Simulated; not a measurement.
SiC under load (space group P6_3mc), PBEsol with spin-orbit coupling, rigid bands. Condition of this run: uniaxial stress zz = 2 GPa (compression positive) (the target of the relaxation). Band gap 2.15 eV, N_c = 1.09e19 cm⁻³ and N_v = 7.03e19 cm⁻³ at 300 K, conductivity masses along x (a = (3.08, 0.00, 0.00) Å; b = (-1.54, 2.66, 0.00) Å; c = (0.00, 0.00, 5.03) Å) of 0.434 mₑ (electrons) and 1.28 mₑ (holes). Take k_BT = 0.02585 eV.

Question: Find the intrinsic carrier density and the intrinsic Fermi level.

Answer: n_i = √(N_c N_v) exp(−E_g/2k_BT) = 2.77e19 × exp(−41.58) = 2.4e1 cm⁻³. The level lies (k_BT/2) ln(N_v/N_c) = 24 meV from mid-gap (positive towards the conduction band). Each 0.1 eV added to the gap lowers n_i by a factor of 6.9.

Question: A film of it is 8 nm thick, with its normal along the direction named. Estimate the confinement energies in an infinite well.

Answer: ħ²π²/(2m t²) = 0.376 eV·nm²/(m/mₑ × t²) gives 13.5 meV for electrons and 4.59 meV for holes, so the gap would widen to about 2.17 eV. Finite barriers and nonparabolic bands lower this, and with several valleys or bands the heaviest mass along the normal sets the lowest level, not this average.

Question: What built-in voltage has an abrupt junction with N_A = 1e16 and N_D = 1e17 cm⁻³, all dopants ionised?

Answer: V_bi = E_g/e − (k_BT/e) ln(N_c N_v/(N_A N_D)) = 2.15 − 0.02585 × 13.55 = 1.80 V, for the computed gap.

Rigid bands with the computed gap; masses take one relaxation time for all states.
